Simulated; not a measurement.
Start from Cu in the fcc (Cu type) structure (space group Fm-3m, No. 225; a = 3.6290 Å; relaxed with 0.1 eV smearing). Axes: x, y, z lie along the cube axes.

All numbers come from Kohn–Sham DFT with the PBE functional, run with PAW and 420 eV plane waves, scalar-relativistic without spin-orbit coupling, earlier PAW set.

The change: tensor shear ε_xz = −1.91 % (engineering shear γ = -0.0382), atoms relaxed at fixed cell.

Problem. Predict the stress tensor and what it implies for the stiffness.

Solution. Stress of the strained cell less that of the base (GPa, compression positive):
```
    0.4     0.0     3.0
    0.0     0.0     0.0
    3.0     0.0     0.4
```

Then −Δσ/γ with γ = 2ε = -0.0382 gives secant stiffness values (nonlinear terms included at this strain): C55 ≈ 79 GPa.

As a check, the harmonic strain energy −½ V₀ Δσ:ε is 4.3 meV/atom; the computed energy rise is 4.3 meV/atom.

Whether these cells are dynamically stable was not tested. The final runs are not spin-polarised.
